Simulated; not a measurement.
Lattice parameter a of fluorite PbF2 (high-temperature phase): levels of theory against measurement

Reference value: 5.94 Å (measured, temperature not stated, no zero-point or thermal correction; as tabulated in Cadelano and Cappellini (2011), arXiv:1107.5962).

Q: Put these levels in order of the lattice parameter a that they give for fluorite PbF2 (high-temperature phase), smallest first: HSE06, PBE-D4, PBEsol+SOC.

A: PBEsol+SOC (5.896 Å), HSE06 (5.953 Å), PBE-D4 (5.993 Å)

Differences against the reference: PBEsol+SOC -0.74 %, PBE-D4 +0.89 %, HSE06 +0.22 %. In the relaxed PBE-D4 cell an interatomic distance lies near a switch of the dispersion term, which can move that level's lattice parameter.

The reference has no zero-point or thermal correction, while the calculations are for a static lattice, so the differences are not the levels' errors alone. A static lattice is as a rule a little smaller than the measured one.  Density-functional levels without +SOC have no spin–orbit coupling. Cutoffs and k meshes differ between the levels. The program's density-functional and Hartree–Fock values are scalar-relativistic unless marked +SOC, with PAW data made under PBE.

Differences are worked out from the printed values.
